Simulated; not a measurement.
Band offset of AlAs/GaAs (001) on Ge by the potential line-up, from a (001) superlattice of 11 double layers of AlAs and 7 of GaAs (both in the zinc blende type), in-plane lattice that of Ge; the cell holds Al11As18Ga7. Offsets are the edge of GaAs less that of AlAs.

Levels used, each named beside its values: PBE (plane waves to 420 eV, PAW); HSE06 (plane waves to 420 eV, PAW). Geometries and values that name no level are of the first. No spin–orbit coupling; PBE gaps are too small against experiment. Its k-point mesh 8×8×1, Fermi–Dirac width 0.01 eV. HSE06 ran on meshes of its own (5×5×4); its edges and gaps are taken over the mesh and over extra points off it, mostly where PBE has its edges.

```
quantity (eV)                                         AlAs   GaAs
---------------------------------------------------  -----  -----
valence edge over the bulk's mean potential (HSE06)  0.616  1.196
conduction edge over the same (HSE06)                2.675  2.136
```

In the superlattice the mean electrostatic potential energy in GaAs lies -0.095 eV against that in AlAs (PBE).

Task: Work out the offsets and the type of alignment.

Result: Valence: 1.196 − (0.616) + (-0.095) = +0.485 eV. Conduction: 2.136 − (2.675) + (-0.095) = -0.634 eV. The junction is type I (straddling).
